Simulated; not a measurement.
**A self-consistent single point of KInO2 (R3m, 4 atoms in the cell) with the unnamed code**

Computed with PBEsol, default PAW files made with PBE (plane waves; the unnamed code).

Input:

Unnamed-code input:
```yaml
crystal:
  lattice:
    - [1.653310, 0.954539, 6.094319]
    - [-1.653310, 0.954539, 6.094319]
    - [0.000000, -1.909079, 6.094319]
  atoms:
    - { symbol: K, position_ang: [-0.000000, -0.000001, 9.191482] }
    - { symbol: In, position_ang: [0.000000, 0.000000, 0.000000] }
    - { symbol: O, position_ang: [0.000000, -0.000000, 4.959654] }
    - { symbol: O, position_ang: [0.000000, -0.000001, 13.323303] }
basis:
  ecutwfc: 420.0
kpoints:
  mp_grid: { grid: [9, 9, 9] }
hamiltonian:
  xc: pbesol
  pseudopotentials: { kind: paw }
scf:
  occupations: { method: fixed }
output:
  forces: true
  eigenvalues: true
  stress: true
```

The program printed (abridged):

```
WARN dft: RAYON_NUM_THREADS=1 ignored (pool sized by the plan → 1); use --threads N
basis.fft_grid_basis auto: the FFT boxes are laid along the combinations [[1, 0, -1], [0, 1, -1], [0, 0, 1]] of the cell's own vectors, 3.307, 3.307 and 6.386 …
Pseudopotentials: kind: paw
Pseudopotential: K, paw, valence charge 9
Pseudopotential: In, paw, valence charge 13
Pseudopotential: O, paw, valence charge 6
Crystal: 4 atoms, lattice volume = 57.706 Å³
Basis set: ecut = 420 eV, 1137 PW (Γ), FFT grids on a1−a3, a2−a3, a3, exchange–correlation on 48×48×90 points (8 copies of the dense FFT grid, shifted against one another)
Bands: 21, of which v1, the nominal top of the filled ones, is band 17 counted from 1 (16 counted from 0)
Symmetry: 6 space group operations
Space group: R3m (ITA 160), of the structure as read, at distance tolerance 3.9e-5 Å
k-points: 85 of 729 (time reversal used)
PAW frozen core: K, regenerated for the run's functional, and the local potential with it
PAW frozen core: In, regenerated for the run's functional, and the local potential with it
PAW frozen core: O, regenerated for the run's functional, and the local potential with it
Initial density: superposition of atomic densities (neutral atoms: chi_scale 0, normalization atom), corrected by the library's trained network
Initial wavefunctions: pseudopotential atomic-orbital guess
Eigensolver: davidson
Functional: x = pbesol(κ = 0.804, μ = 0.12345679012345678), c = pbesol(β = 0.046)
SCF iter   1: F=—  HF=-8164.612824 eV  |F-HF|=—  |Δ(HF+E_count)|=         —  Δρ=1.56e-2  dr2=1.21e-1  ethr=1.77e-3  ⟨swp⟩=4.8  Hψ=8176  notcnv=0  defer=144
all-band conjugate gradients solve this SCF's bands
preconditioner: auto → none
SCF iter   2: F=—  HF=-8164.594047 eV  |F-HF|=—  |Δ(HF+E_count)|=   1.88e-2  Δρ=1.05e-2  dr2=5.07e-2  ethr=3.57e-4  ⟨swp⟩=2.0  Hψ=3994  notcnv=0  defer=170
SCF iter   3: F=—  HF=-8164.580400 eV  |F-HF|=—  |Δ(HF+E_count)|=   1.36e-2  Δρ=1.10e-3  dr2=4.67e-4  ethr=1.49e-4  ⟨swp⟩=2.0  Hψ=2555  notcnv=0  defer=170
SCF iter   4: F=—  HF=-8164.580370 eV  |F-HF|=—  |Δ(HF+E_count)|=   2.97e-5  Δρ=3.70e-4  dr2=4.13e-5  ethr=1.37e-6  ⟨swp⟩=2.0  Hψ=3059  notcnv=0  defer=170
SCF iter   5: F=—  HF=-8164.580386 eV  |F-HF|=—  |Δ(HF+E_count)|=   1.57e-5  Δρ=3.46e-4  dr2=7.23e-5  ethr=1.21e-7  ⟨swp⟩=2.0  Hψ=3150  notcnv=0  defer=19
SCF iter   6: F=—  HF=-8164.580373 eV  |F-HF|=—  |Δ(HF+E_count)|=   1.30e-5  Δρ=1.82e-5  dr2=2.58e-7  ethr=1.21e-7  ⟨swp⟩=2.0  Hψ=2314  notcnv=0  defer=8
SCF iter   7: F=-8164.580373 eV  HF=-8164.580373 eV  |F-HF|=4.82e-9  |Δ(HF+E_count)|=   2.39e-8  Δρ=6.67e-6  dr2=2.42e-8  ethr=2.94e-10  ⟨swp⟩=7.5  Hψ=9484  notcnv=0
SCF 1 converged in 7 iterations: F = -8164.580373 eV  dr2 = 2.42e-8
SCF converged after 7 iterations
Free energy (F): -8164.580373 eV
Harris-Foulkes:  -8164.580373 eV  (|F-HF|=4.82e-9)
Internal energy: -8164.580373 eV  (E = F + TS)
E sigma→0 (E₀):  -8164.580373 eV
Fermi energy:    7.699292 eV
--- Per-component energies (eV) ---
  E_band       = -66.673310
  E_kinetic    = 849.655093
  E_local      = -2280.513827  (includes V_loc(G=0)·N_el)
  E_nonlocal   = 482.448678
  E_hartree    = 872.011521
  E_xc         = -492.666692
  E_vxc        = -451.008788  (∫ρ·V_xc dr)
  E_paw        = -5155.564790  (= ΣΔE_a)
  E_vpaw       = -411.279272  (= ΣTr[D̂ρ^β])
  E_aug_tail   = 0.004791  (compensation charges beyond the density's cutoff)
  E_ewald      = -2440.369510
  E_core_change = 0.414363  (= ΣΔE_core)
  E_smearing   = -0.000000  (= −TS)
  E_closure    = 0.000000  (closes the sum)
  Σ components = -8164.580373   (vs F -8164.580373, Δ=0.00e0)
--- Forces (eV/Å), atoms counted from 1 ---
  atom   1  K      0.00000000     0.00000001    -0.23768761
  atom   2  In     0.00000000    -0.00000001     0.24299066
  atom   3  O      0.00000000     0.00000000    -0.11483470
  atom   4  O      0.00000000    -0.00000000     0.10950482
  max |Σ_I F_I| component: 2.68e-5 eV/Å
--- Stress (GPa, compression-positive) ---
        0.437100       0.000000       0.000000
        0.000000       0.437100       0.000000
        0.000000       0.000000      -0.375775
  P = ⅓ Tr σ = 0.1661 GPa (1.661 kbar)
  The stress holds the Pulay correction. Without it, at fixed plane waves, as pw.x and ABINIT print it: P = -0.3436 GPa
--- Band table (eV; the first three rows and the last of 85) ---
  k-point 0: bands = ["-20.5299", "-9.0406", "-8.1632", "-4.4021", "-4.4021", "-4.3500", "-4.0904", "-4.0904", "-3.7156", "-3.5620", "-3.5620", "4.2901", "7.0567", "7.0567", "7.3375", "7.5728", "7.5728", "9.9309", "13.5607", "13.8355", "16.8944"]
  k-point 1: bands = ["-20.5067", "-8.9647", "-8.1987", "-4.3876", "-4.3637", "-4.3389", "-4.0960", "-4.0833", "-3.6907", "-3.6382", "-3.5908", "4.2483", "6.5719", "6.8918", "7.2581", "7.3205", "7.6043", "10.6150", "13.8860", "14.1046", "16.6220"]
  k-point 2: bands = ["-20.4473", "-8.7709", "-8.2850", "-4.3788", "-4.3193", "-4.2916", "-4.0825", "-4.0193", "-3.9445", "-3.6615", "-3.4983", "3.9858", "5.9348", "6.5170", "6.5831", "7.2804", "7.6494", "11.8556", "14.0342", "14.9948", "16.5468"]
  k-point 84: bands = ["-20.5063", "-9.0963", "-8.0229", "-4.4754", "-4.3638", "-4.3085", "-4.0984", "-4.0811", "-3.6848", "-3.6333", "-3.5878", "4.3494", "6.5666", "6.8531", "6.8812", "7.3642", "7.6189", "11.4383", "13.1201", "13.9259", "16.3915"]
```

The run converged in 7 iterations.

The starting cell comes from a database of computed structures (which also holds hypothetical and non-ambient phases and stackings), without a prior relaxation at this level. Its lattice was rescaled by up to half a per cent. One atom was moved a little off its site on purpose. The unnamed code's pressure includes its estimate of the finite-basis (Pulay) stress. Without the estimate this run gives -0.34 GPa.
